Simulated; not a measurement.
```xyz
12
Lattice="4.6062 0.0000 0.0000 -2.3031 3.9891 0.0000 0.0000 0.0000 22.5169" Properties=species:S:1:pos:R:3 pbc="T T T"
Mg     0.0000     0.0000    -0.0009
Te     0.0000     0.0000     2.8202
Mg     0.0000     5.3187     3.7456
Te     0.0000     5.3187     6.5676
Mg     0.0000     2.6594     7.5054
Te     0.0000     2.6594    10.3265
Mg     0.0000     5.3187    11.2565
Te     0.0000     5.3187    14.0781
Mg     0.0000     2.6594    15.0088
Te     0.0000     2.6594    17.8304
Mg     0.0000     5.3187    18.7561
Te     0.0000     5.3187    21.5781
```

Values marked by level come from PBE (plane waves to 420 eV, PAW); HSE06 (plane waves to 420 eV, PAW). Geometries and values that name no level are of the first. Spin–orbit coupling is left out; with elements this heavy it can move edges by tenths of an eV. Its k-point mesh 9×9×2, Fermi–Dirac width 0.01 eV. HSE06 ran on meshes of its own (6×6×1); its edges and gaps are taken over the mesh and over extra points off it, mostly where PBE has its edges.

**Question.** Which polytype is this, and how does it compare with the cubic form?

**Answer.** MgTe 6H (hchhhc), stacking ACBCBC, hexagonality 67 %, space group P3m1 (a stacking that need not occur in nature); -0.7 meV/atom against 3C, layer spacing over a = 0.8147 (ideal 0.8165), PBE gap 2.36 eV, HSE06 gap 3.20 eV.
